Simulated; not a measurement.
**Al: energy against strain**

Al (fcc, Fm-3m, 16.186 Å³/atom at rest) under an equal strain ε in the (001) plane with the normal axis free, as in a coherent film. PBEsol in a plane-wave DFT program (PAW, default set), 420 eV, 28×28×28 Γ-centred mesh, Fermi-Dirac smearing 0.10 eV; ions are relaxed within the symmetry of each cell.

Here s stands for strain and y for E less E0.

```
strain (%)  E less E0 (meV/atom)
----------  --------------------
-3.00                          ?
-1.50                       2.16
-1.00                       0.90
-0.50                       0.20
0.00                        0.00
0.50                        0.23
1.00                        0.91
1.50                        2.16
```

Fit y of the 7 rows that show it with a parabola. Least squares gives y = -0.030 + 0.0036·s + 0.9671·s². Residuals (row less fit): 0.019, -0.033, -0.010, 0.030, 0.016, -0.031, 0.009; standard error 0.031 (degrees of freedom: 4). Twice the quadratic coefficient over the volume, 2 × 0.9671 meV × 10⁴ × 0.1602 / 16.186 Å³, is twice the biaxial elastic modulus of this plane = 191 ± 3 GPa.

**Question.** What does the fit predict for y at s = -3.00, and how far is the calculated value from it?

**Answer.** y = -0.030 + 0.0036 × (-3.0) + 0.9671 × (-3.0)² = 8.663 meV/atom. The calculation gives 10.65 meV/atom, 1.987 meV/atom above the prediction (18.7 % of the range of y in the table). The row lies outside the fitted rows, so this is an extrapolation. From the scatter of the fitted rows alone, a prediction at this place has a standard error of 0.118 meV/atom, so the miss is 16.8 times that.

One order more, fitted to all 13 runs of the series, follows each within 0.20, which is well above the scatter of the rows near zero. Those rows show no clear cubic term either (y is the same at -1.50 and 1.50), so the miss can't be put down to a single cubic term. In a metal these values are sensitive to mesh and smearing; energies are taken to zero smearing, stresses follow the free energy. Rows are the converged runs of the series near zero and its far end; series whose fitted rows scatter by over a few per cent of the range, as at a crossing or softening among them, aren't shown in this form. Most that stay on the fit to the last digits aren't either.
